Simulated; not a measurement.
**Energy from pressure between two volumes: ZrC (I4mm, 2 atoms in the cell)**

```
ZrC
1.0
    0.00000     2.35705     2.35705
    2.35705     0.00000     2.35705
    2.35705     2.35705     0.00000
Zr C
1 1
Direct
  0.01061   0.01061   0.98939
  0.50000   0.50000   0.50000
```

Level of theory: PBE (plane waves, PAW).

Settings: basis.ecutwfc = 1010 eV; kpoints.mp_grid.grid = 12 12 12; hamiltonian.xc = pbe; hamiltonian.pseudopotentials = {kind: paw} (the program's default PAW files); scf.occupations.method = fermi_dirac; scf.occupations.width = 0.1 eV. This cutoff ends a ladder whose last two steps agree within 1 meV/atom.

The second cell is the first with its lattice scaled by 0.98, at the same fractional positions.

The starting cell has typed, rounded lattice constants, without a prior relaxation at this level. Its lattice was rescaled by up to half a per cent. One atom was moved a little off its site on purpose. The program's pressure includes its estimate of the finite-basis (Pulay) stress.

| cell | volume (Å³/atom) | pressure (GPa) | F less the first cell's (meV/atom) |
|---|---|---|---|
| first | 13.0950 | -0.53 | 0.00 |
| second | 12.3249 | 14.51 | ? |

Question: Estimate the energy of the second cell from the pressures, and the bulk modulus between the two volumes.

Answer: With P = −dF/dV, the trapezoid gives ΔF ≈ −(P₁ + P₂)/2 · ΔV = −(6.990 GPa) · (-0.7701 Å³) = 33.60 meV/atom (1 eV/Å³ = 160.22 GPa). The modulus at fixed fractional positions is B = −ΔP/Δln V = 248 GPa, a mean over the interval. P(V) is curved, so the trapezoid lies high by about |ΔV|³·B·(1 + B′)/(12·V̄²) = 1.82 meV/atom for an assumed B′ = 4, which leaves 31.78 meV/atom. The runs gave 31.80 meV/atom, a miss of 0.02 meV/atom. Cases were kept where this miss is small, so the page shows the method and is no test of it.

Left out of this page: 15 runs of the series outside the window shown, repeating another row's setting, or not comparable.

Keys are those of the program.
